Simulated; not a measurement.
```
CELL_PARAMETERS angstrom
      1.61840     0.93438     6.12386
     -1.61840     0.93438     6.12386
      0.00000    -1.86877     6.12386
ATOMIC_POSITIONS crystal
  Se 0.33286 0.33286 0.33286
  Mo 0.75693 0.75693 0.75693
  Se 0.51414 0.51414 0.51414
```

No spin polarisation.

All numbers come from PBEsol-D3(BJ), PAW, 420 eV (no spin-orbit coupling). Γ-centred 12×12×12 mesh, Fermi–Dirac width 0.05 eV.

Question: Predict the band gap and gap character.

Answer: 
- Band gap: 0.54 eV
- Gap character (in this cell's own zone, which can be folded): indirect, T → Γ–S₀ (59 % along)

Each relaxation kept the symmetry of its starting cell; stability was not tested.
